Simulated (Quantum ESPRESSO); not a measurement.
# Converging shifted k-point meshes: BiTeBr (P3m1, 3 atoms in the cell)

```
CELL_PARAMETERS angstrom
      4.29670     0.00000     0.00000
     -2.14835     3.72105     0.00000
      0.00000     0.00000     6.78735
ATOMIC_POSITIONS crystal
  Bi 0.00000 0.00000 0.01352
  Te 0.33333 0.66667 0.26093
  Br 0.66667 0.33333 0.73292
```

Computed with PBEsol, SSSP 1.1.2 efficiency (PBE) pseudopotentials (plane waves; Quantum ESPRESSO).

Base settings: ecutwfc = 40 Ry; ecutrho = 320 Ry; occupations = smearing; smearing = fermi-dirac; degauss = 0.000734986 Ry; input_dft = pbesol; potentials = {Bi: Bi_pbe_v1.uspp.F.UPF, Te: Te_pbe_v1.uspp.F.UPF, Br: br_pbe_v1.4.uspp.F.UPF}; K_POINTS = automatic 3 3 2 0 0 0; conv_thr = 1e-09 Ry; mixing_beta = 0.5.

Only quantities that move along the ladder and can be compared are tabulated.

The count of work is k-points × plane waves × bands × iterations; it is no time. Core times come from one kind of shared machine, to one figure; runs under 30 s give none.

The starting cell comes from a database of computed structures (which also holds hypothetical and non-ambient phases and stackings), without a prior relaxation at this level. Its lattice was rescaled by up to half a per cent. One atom was moved a little off its site on purpose.

```csv
K_POINTS,free energy less the last step's (meV/atom),largest difference of a force vector from the last step's (eV/Å),count of work / last,core time / last (rough)
automatic 2 2 1 1 1 1,-20.16,0.129,0.0019,0.04
automatic 3 3 2 1 1 1,-2.80,0.053,0.0057,0.04
automatic 4 4 3 1 1 1,-1.68,0.038,0.015,0.06
automatic 6 6 3 1 1 1,-0.20,0.006,0.031,0.08
automatic 7 7 4 1 1 1,-0.04,0.003,0.053,0.1
automatic 9 9 5 1 1 1,0.01,0.001,0.11,0.2
automatic 12 12 7 1 1 1,0.00,0.000,0.26,0.3
automatic 14 14 8 1 1 1,0.00,0.000,0.40,0.4
automatic 17 17 10 1 1 1,0.00,0.000,0.72,0.7
automatic 19 19 11 1 1 1,0.00,0.000,1.0,1
```

Coarsest K_POINTS that holds the forces within 0.01 eV/Å of the last step, with all finer ones: automatic 6 6 3 1 1 1, at 0.031 of the last step's count of work and about 0.08 of the last step's time; the step before is off by 0.038 eV/Å.

Coarsest K_POINTS that holds the free energy within 0.5 meV/atom of the last step, with all finer ones: automatic 6 6 3 1 1 1, at 0.031 of the last step's count of work and about 0.08 of the last step's time; the step before is off by 1.7 meV/atom.
